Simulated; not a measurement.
Band offset of GaAs/MgSe (110) on Ge by the potential line-up, from a (110) superlattice of 7 layers of GaAs and 7 of MgSe (both in the zinc blende type), in-plane lattice that of Ge; the cell holds Ga7As7Mg7Se7 (MgSe held in this type, which need not be the stable form); the substrate's cell, relaxed on its own mesh, departs from cubic by 0.3 %. Offsets are the edge of MgSe less that of GaAs.

Methods: PBE (plane waves to 420 eV, PAW); HSE06 (plane waves to 420 eV, PAW). Geometries and values that name no level are of the first. Scalar-relativistic, without spin–orbit coupling; PBE gaps are too small against experiment. Its k-point mesh 8×6×1, Fermi–Dirac width 0.01 eV. HSE06 ran on meshes of its own (5×4×5); its edges and gaps are taken over the mesh and over extra points off it, mostly where PBE has its edges.

```json
[
 {"quantity (eV)": "valence edge over the bulk's mean potential (HSE06)", "GaAs": "1.178", "MgSe": "0.059"},
 {"quantity (eV)": "conduction edge over the same (HSE06)", "GaAs": "2.142", "MgSe": "3.464"}
]
```

In the superlattice the mean electrostatic potential energy in MgSe lies -0.524 eV against that in GaAs (PBE).

Question: Work out the offsets and the type of alignment.

Answer: Valence: 0.059 − (1.178) + (-0.524) = -1.64 eV. Conduction: 3.464 − (2.142) + (-0.524) = +0.80 eV. The junction is type I (straddling).
